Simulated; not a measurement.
**Dislocation cores: AlN (wurtzite), 1/3<11-20> screw dipole**

Method: PBE (plane waves to 420 eV, PAW).

Two lines of opposite Burgers vector (3.130 Å) along the third cell vector, in a periodic array with alternating signs; 192 atoms, 1 lattice period(s) along the line, lines started 15.055 Å apart from the isotropic elastic field, cell sheared by the plastic strain and held. Neutral cell; one period admits no reconstruction along the line. Start: cut on the prismatic plane, start 0.05 of the period. The relaxation kept the symmetry of its start, so a lower minimum of less symmetry isn't excluded. k-points: Γ-centred 1×1×7 mesh; occupations: Fermi-Dirac, 0.050 eV; spin polarisation not allowed. No spin-orbit coupling.

This is the lowest structure found from a few starts, not a proven ground state.

The energy over the perfect cell per length of line (core and elastic energy of this array) is 1.488 eV/Å and the distance between the nearest two lines after relaxation is 15.1 Å. The pressure of the held cell is -0.47 GPa, the place of the lines against their start is within 1.6 Å and the number of neighbours within 2.271 Å is 4 for 192 atoms. The mean Al-N distance (least to greatest) comes out as 1.911 Å (1.860 to 2.088) and the Kohn-Sham gap of the cell on its k-mesh is 3.56 eV. The weight of the highest filled level on the atoms near the cores is 0.67 and the weight of the lowest empty level on the atoms near the cores is 0.40.
